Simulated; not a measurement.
A computed series for NaI: response to strain

Consider NaI in the rock salt structure (space group Fm-3m, No. 225).

```xyz
2
Lattice="0.0000 3.2011 3.2011 3.2011 0.0000 3.2011 3.2011 3.2011 0.0000" Properties=species:S:1:pos:R:3 pbc="T T T"
Na     0.0000     0.0000     0.0000
I      3.2011     3.2011     3.2011
```

Strains are applied to the cell and any free atomic positions relax.

Calculations: PBEsol, PAW, 420 eV (scalar-relativistic without spin-orbit coupling).

```
isotropic strain (%)  pressure (GPa)
--------------------  --------------
-1.5                             0.9
-1                               0.6
-0.5                               ?
0                                0.0
0.5                             -0.2
1                               -0.5
1.5                             -0.7
2                               -0.9
3                               -1.2
```

Problem. Fit P = P₀ − Bδ + Cδ² with δ = (1 + ε)³ − 1 to the rows shown and predict the withheld row.

Solution. Least squares on the printed values gives P₀ = 0.0 GPa, B = 17.9 GPa, C = 50.6 GPa (largest residual 0.0 GPa); this predicts 0.3 GPa, and the run gives 0.3 GPa, in agreement.

Stability against distortions was not tested.
